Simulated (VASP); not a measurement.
YN: transverse stress against strain

YN (rock salt, Fm-3m, 14.750 Å³/atom and stress up to 0.16 GPa in the relaxed cell, cube axes along x, y and z) under an equal strain ε along x and y, with z held. PBE in VASP (plane waves, PAW), 600 eV, 12×12×12 Γ-centred mesh, Gaussian smearing 0.05 eV; ions are relaxed, or left where forces stay under 0.02 eV/Å, within the symmetry of each cell. Stress is positive for a compressed cell.

Here s stands for strain and y for stress zz.

| strain (%) | stress zz (GPa) |
|---|---|
| -1.50 | 2.36 |
| -1.00 | 1.51 |
| -0.50 | 0.67 |
| 0.00 | -0.16 |
| 0.50 | -0.96 |
| 1.00 | -1.76 |
| 1.50 | -2.53 |
| 3.00 | ? |

Taking a straight line for y over the 7 complete rows: Means: s 0, y -0.124. About the means, the sum of products is -11.420 and the sum of squares of s is 7.0000; the slope is their ratio. Least squares gives y = -0.124 - 1.6314·s. Residuals (row less fit): 0.037, 0.003, -0.022, -0.036, -0.020, -0.005, 0.041; standard error 0.032 (degrees of freedom: 5). The slope gives the elastic constant 2C12 = 163 ± 1 GPa (± standard error of the fit, which holds the terms cut off).

Q: Predict the withheld y at s = 3.00 from the fit, and compare with the calculation.

A: y = -0.124 - 1.6314 × 3.0 = -5.018 GPa. The calculation gives -4.76 GPa, 0.258 GPa above the prediction (3.6 % of the range of y in the table). The row lies outside the fitted rows, so this is an extrapolation. From the scatter of the fitted rows alone, a prediction at this place has a standard error of 0.051 GPa, so the miss is 5.1 times that.

A polynomial of degree 2 through the 12 other runs of the series gives -4.76 there, so most of the miss is curvature that the fit leaves out. Rows are the converged runs of the series near zero and its far end, less any whose ions stayed unrelaxed beside relaxed ones; series whose fitted rows scatter by over a few per cent of the range, as at a crossing or softening among them, aren't shown in this form. Most that stay on the fit to the last digits aren't either.
